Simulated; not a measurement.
Related cells compared by their size of the site moment on Co.

Cell A: a slab of Co (hcp, P6₃/mmc) cut along (0001), 33 atoms, hexagonal cell of 4.99 Å (21.5 Å²), symmetry P3m1 within 0.02 Å, 15.0 Å thick under 16 Å of vacuum, in-plane vectors held at the crystal's; planes from bottom to top: Co4 × 8 | C, its two faces unlike (dipole correction applied); added, foreign or displaced atoms, above the top plane: C bound to 3 Co at 1.77 Å; spin state with PBE: parallel moments, net moment 50.2 μB a cell, k-point mesh 8×8×1.
```
CELL_PARAMETERS angstrom
      4.98667     0.00000     0.00000
      2.49334     4.31858     0.00000
      0.00000     0.00000    31.40519
ATOMIC_POSITIONS crystal
  Co 0.83334 0.33332 0.25583
  Co 0.33333 0.33333 0.25583
  Co 0.83334 0.83334 0.25583
  Co 0.33332 0.83334 0.25583
  Co 0.00000 0.00000 0.31824
  Co 0.50001 0.99997 0.31825
  Co 0.99997 0.50001 0.31825
  Co 0.50001 0.50001 0.31825
  Co 0.83332 0.33337 0.38336
  Co 0.33333 0.33333 0.38334
  Co 0.83332 0.83332 0.38336
  Co 0.33337 0.83332 0.38336
  Co 0.00000 0.00000 0.44725
  Co 0.50002 0.99996 0.44720
  Co 0.99996 0.50002 0.44720
  Co 0.50002 0.50002 0.44720
  Co 0.83338 0.33324 0.51162
  Co 0.33333 0.33333 0.51198
  Co 0.83338 0.83338 0.51162
  Co 0.33324 0.83338 0.51162
  Co 0.00000 0.00000 0.57585
  Co 0.50016 0.99967 0.57576
  Co 0.99967 0.50016 0.57576
  Co 0.50016 0.50016 0.57576
  Co 0.83427 0.33146 0.64044
  Co 0.33333 0.33333 0.63998
  Co 0.83427 0.83427 0.64044
  Co 0.33146 0.83427 0.64044
  Co 0.00000 0.00000 0.70250
  Co 0.50591 0.98818 0.70406
  Co 0.98818 0.50591 0.70406
  Co 0.50591 0.50591 0.70406
  C  0.33333 0.33333 0.73465
```

Cell B: a slab of Co (hcp, P6₃/mmc) cut along (0001), 9 atoms, hexagonal cell of 2.49 Å (5.4 Å²), symmetry P3m1 within 0.02 Å, 15.2 Å thick under 16 Å of vacuum, in-plane vectors held at the crystal's; planes from bottom to top: Co × 8 | C, its two faces unlike (dipole correction applied); added, foreign or displaced atoms, above the top plane: C bound to 3 Co at 1.77 Å; spin state with PBE: parallel moments, net moment 11.8 μB a cell, k-point mesh 21×21×1.
```
CELL_PARAMETERS angstrom
      2.49334     0.00000     0.00000
      1.24667     2.15929     0.00000
      0.00000     0.00000    31.40519
ATOMIC_POSITIONS crystal
  Co 0.66667 0.66667 0.25567
  Co 0.00000 0.00000 0.31807
  Co 0.66667 0.66667 0.38317
  Co 0.00000 0.00000 0.44706
  Co 0.66667 0.66667 0.51130
  Co 0.00000 0.00000 0.57579
  Co 0.66667 0.66667 0.63934
  Co 0.00000 0.00000 0.70785
  C  0.66667 0.66667 0.74050
```

Plane-wave PAW calculations with the program, its default PAW set, cutoff 420 eV, 500 eV for r2SCAN. The structures are at rest with PBE, within the held lattices; other levels are single points on them. Neutral cells; Fermi-Dirac smearing of at most 0.10 eV in the solids, energies taken to zero width. The lattices are those relaxed with PBE, so at other levels the solids can be strained, which adds to the spread. Larger cells are relaxed from a start prepared with the learned potential CHGNet, on a coarser mesh till forces fall under 0.03 eV/Å, which some starts already meet. The structures are the rest points that the relaxations reached, not proven lowest. Spin states are those reached from the starting moments, not proven ground states. No correction for cell size. A dispersion term ran beside these levels; it doesn't touch the electrons. Spin density integrated in a sphere around each atom; mean over the atoms, with the range where they differ.

Values (μB):

```json
[
 {"system": "A", "PBE": "1.64 (0.98 to 1.86)", "r2SCAN": "1.87 (1.26 to 2.09)"},
 {"system": "B", "PBE": "1.53 (0.32 to 1.78)", "r2SCAN": "1.75 (0.50 to 1.98)"}
]
```

With PBE the value of A exceeds that of B by 0.11 μB. With r2SCAN the value of A exceeds that of B by 0.12 μB.
